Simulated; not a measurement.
## What B → Al does to BAs

The parent structure is BAs in the zinc blende structure (space group F-43m, No. 216; a = 4.783 Å).

It is then changed as follows: Al takes the place of B on all its sites, then cell and atoms are relaxed.

Calculations: r2SCAN (plane waves to 500 eV, PAW, no SOC), earlier PAW set. Γ-centred 10×10×10 mesh, Fermi–Dirac width 0.05 eV, for the changed cell.

Volume per atom: 22.86 Å³ (base 13.67 Å³)
Density: 3.70 g/cm³ (base 5.21 g/cm³)
Lattice parameter a: 5.676 Å (base 4.783 Å)
Space group: F-43m (No. 216) (base F-43m (No. 216))
Shortest interatomic distance: 2.458 Å (base 2.071 Å)
Band gap: 1.81 eV (base 1.38 eV)
Gap character: indirect, Γ → X (base indirect, Γ → Γ–X (76 % along))
Smallest direct gap: 2.63 eV (base 3.44 eV)
Width of the top valence band: 2.85 eV (base 5.41 eV)
Electron mass: 0.82 mₑ along k, 0.24 mₑ across (at X) (base 1.1 mₑ along k, 0.21 mₑ across (off the special points))
Hole mass (degenerate bands, along [100]): 0.14, 0.48, 0.48 mₑ (at Γ) (base 0.21, 0.22, 0.22 mₑ (at Γ))

Cost of the whole job for the changed cell (relaxation, final SCF and bands): about 80 core-seconds (a rough figure).

Masses are band curvatures over ±0.01 Å⁻¹ around the edge. Along k means along the line from Γ to the band edge. No phonon test of stability was made.

The program is a first-principles code.
